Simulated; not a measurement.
Start from P in the black-P type structure (space group Cmce, No. 64; a = 3.302 Å, b = 10.691 Å, c = 4.467 Å; layered, stacked along the Cartesian y axis).

The other end (x = 1) is As (space group Cmce, No. 64; a model cell; layered, stacked along the Cartesian y axis): 23.51 Å³/atom, gap zero; this end may not be an ambient phase.

All numbers come from an electronic-structure code, r2SCAN+rVV10, PAW, cutoff 500 eV, no spin-orbit coupling, earlier PAW set.

Before the change:

| Property | Result |
|---|---|
| Band gap | zero |

It is then changed as follows: As replaces 25.0 % of the P, ordered in a cell of 8 atoms (starting symmetry P2_1) and fully relaxed.

Tabulated Pauling electronegativity and covalent radius: P 2.19, 1.07 Å; As 2.18, 1.19 Å.

Starting cell:

```yaml
crystal:
  lattice:
    - [0.00000, 0.00000, 4.53721]
    - [-1.67719, -5.42995, 0.00000]
    - [6.70876, 0.00000, 0.00000]
  atoms:
    - { symbol: P, position: [0.58506, 0.80182, 0.20045] }
    - { symbol: P, position: [0.58506, 0.80182, 0.70045] }
    - { symbol: P, position: [0.41494, 0.19818, 0.29955] }
    - { symbol: As, position: [0.41494, 0.19818, 0.79955] }
    - { symbol: As, position: [0.91494, 0.80182, 0.45045] }
    - { symbol: P, position: [0.91494, 0.80182, 0.95045] }
    - { symbol: P, position: [0.08506, 0.19818, 0.04955] }
    - { symbol: P, position: [0.08506, 0.19818, 0.54955] }
```

Q: Predict the new band gap.

A: The band gap becomes 0.15 eV (base: zero).

Q: What does the calculation give for the mixing energy after the change?

A: The mixing energy comes out as +0.02 eV/atom (to 0.01 eV only: unlike meshes or grids).

Q: What does the calculation give for the deviation of the volume from the linear after the change?

A: The deviation of the volume from the linear (Vegard-type) interpolation amounts to +0.1 %.

Q: Predict the new gap character.

A: The gap character (in this cell's own zone, which can be folded) comes out as direct at Y₂.

Each cell is one ordered arrangement of few atoms, which overstates ordering effects compared with a random alloy. No phonon test of stability was made. Gaps under 0.05 eV, about the width of the smearing, are given as zero. This is not the structure that As has at room temperature and ambient pressure. A zero or small gap of AsP3 and P can be the functional's error rather than a property of the material. k-point labels follow each cell's own Brillouin zone.
